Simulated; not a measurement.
Ta2N (P-31m, No. 162; cell taken from a computed entry), treated with PBE (PAW).

Settings: plane-wave cutoff 500 eV, scalar-relativistic PAW data made under PBE.

Computed at the level's own relaxed cell.

What does this level give for the volume per atom, lattice parameter a and c axis length?


- volume per atom: 13.47 Å³/atom
- lattice parameter a: 5.314 Å
- c axis length: 4.956 Å

Note: the relaxation could not lower the start's symmetry, so the cell can be a saddle point above a distorted one.

Spin–orbit coupling is not included.
